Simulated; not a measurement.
Take BaZrO3 in the cubic perovskite structure (space group Pm-3m, No. 221; a = 4.227 Å) as the base. Axes: x, y, z lie along the cube axes.

It is then changed as follows: biaxial strain −1.50 %, plane normal [111], relaxed out of plane (Cartesian); in-plane vectors clamped, the third vector and the atoms free.

The values are results of PBE, spin-orbit coupling left out, not measurements.

Question: Give the band edges at the high-symmetry points of the new zone, measured from its valence-band maximum.

Answer: 
```tsv
point	valence edge (eV)	conduction edge (eV)
Γ	-0.19	3.13
T	0.00	5.98
H₂	0.00	5.98
H₀	0.00	5.98
L	-0.41	3.56
S₀	-0.06	5.58
S₂	-0.06	5.58
F	-0.06	5.59
```

The gap is 3.13 eV, indirect, T → Γ.

Stability against distortions was not tested. k-point labels follow each cell's own Brillouin zone.
